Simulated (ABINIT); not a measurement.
Variants of one calculation on Pt3Ti (P1, 4 atoms in the cell)

```yaml
crystal:
  lattice:
    - [3.92000, 0.00000, 0.00000]
    - [0.00000, 3.92000, 0.00000]
    - [0.00000, 0.00000, 3.92000]
  atoms:
    - { symbol: Ti, position: [0.99936, 0.01678, 0.00554] }
    - { symbol: Pt, position: [0.00946, 0.48255, 0.51362] }
    - { symbol: Pt, position: [0.50257, 0.99300, 0.48113] }
    - { symbol: Pt, position: [0.48862, 0.50767, 0.99972] }
```

Base run A: PBE, PAW (JTH v2.0 PBE PAW) run with ABINIT, self-consistent single point.

Its settings: pseudos = [Ti.GGA_PBE-JTH.xml, Pt.GGA_PBE-JTH.xml]; ecut = 60 Ry; pawecutdg = 120 Ry; pawxcdev = 0; ixc = 11; occopt = 7; tsmear = 0.1 eV; ngkpt = 4 4 4; nshiftk = 1; shiftk = 0.5 0.5 0.5; potentials = JTH v2.0 PBE PAW; nband = 28; kptopt = 1; nstep = 80; tolvrs = 1e-10.

The starting cell has typed, rounded lattice constants, without a prior relaxation at this level. Its atoms were displaced at random from the sites of space group no. 221. Spin polarisation is off. In the base run, with a pressure of about 7 GPa the cell is away from its equilibrium volume at this level. In the base run, forces exceed 1 eV/Å. Without a gap this mesh is coarse (it stands for a supercell whose shortest vector is 16 Å).

ΔF is the free energy per atom less that of run A. A dash stands where there is no value to compare (another energy zero or no entropy term, no result, no spin, no clean gap, or a mesh too coarse for one). Total energies depend on the potentials, the functional and any Hubbard or dispersion term, so they are compared only between runs that share all of them.

| run | change | ΔF (meV/atom) | pressure (GPa) | largest force (eV/Å) | k-points |
|---|---|---|---|---|---|
| A | base | 0.00 | 7.10 | 1.083 | 32 |
| B | ixc: 11 → 15 [RPBE] | – | 11.13 | 1.115 | 32 |
| C | ngkpt: 4 4 4 → 3 3 3 | 4.4 | 6.54 | 1.114 | 14 |
| D | nband: 28 → 29 | 0.00 | 7.10 | 1.083 | 32 |
| E | iscf: default → 2; diemix: default → 0.3 | 0.00 | 7.10 | 1.083 | 32 |
| F | kptopt: 1 → 2 | 0.00 | 7.10 | 1.083 | 32 |
| G | nstep: 80 → 200 | 0.00 | 7.10 | 1.083 | 32 |
| H | ixc: 11 → -109134 [PW91] | – | 7.55 | 1.062 | 32 |

Run C against A: The free energy rises by 4.4 meV/atom, the pressure goes from 7.10 to 6.54 GPa and the largest force goes from 1.083 to 1.114 eV/Å.

Run B against A: The pressure goes from 7.10 to 11.13 GPa and the largest force goes from 1.083 to 1.115 eV/Å.
